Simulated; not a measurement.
## CoP: pressure 10 GPa

The reference is CoP (space group Pnma, No. 62; a = 4.9996 Å, b = 3.2350 Å, c = 5.4686 Å; non-magnetic).

One thing is altered: a hydrostatic pressure of 10 GPa.

Level of theory: PBEsol, no SOC. Γ-centred 9×14×9 mesh, Fermi–Dirac width 0.05 eV.

```json
[
 {"quantity": "volume per atom", "base": "11.06 Å³", "changed": "10.61 Å³", "shift": "-0.45 Å³"},
 {"quantity": "density", "base": "6.75 g/cm³", "changed": "7.04 g/cm³", "shift": "+0.284 g/cm³"},
 {"quantity": "shortest interatomic distance", "base": "2.178 Å", "changed": "2.159 Å", "shift": "-0.019 Å"},
 {"quantity": "enthalpy H = E + PV relative to the base's energy", "base": "–", "changed": "+0.68 eV/atom", "shift": "–"},
 {"quantity": "band gap", "base": "zero", "changed": "zero", "shift": "–"}
]
```

Final structure:

```yaml
crystal:
  lattice:
    - [4.93799, 0.00000, 0.00000]
    - [0.00000, 3.18848, 0.00000]
    - [0.00000, 0.00000, 5.39105]
  atoms:
    - { symbol: Co, position: [0.50377, 0.25000, 0.69406] }
    - { symbol: Co, position: [0.49623, 0.75000, 0.30594] }
    - { symbol: Co, position: [0.99623, 0.75000, 0.19406] }
    - { symbol: Co, position: [0.00377, 0.25000, 0.80594] }
    - { symbol: P, position: [0.68768, 0.25000, 0.08257] }
    - { symbol: P, position: [0.31232, 0.75000, 0.91743] }
    - { symbol: P, position: [0.81232, 0.75000, 0.58257] }
    - { symbol: P, position: [0.18768, 0.25000, 0.41743] }
```

Load acts through the strain it causes; cell and atoms are relaxed under it. Whether these cells are dynamically stable was not tested. No other phases were tried under pressure. Starting moments died away, wholly or in part, for the base; another magnetic solution may exist. All final runs are without spin polarisation.
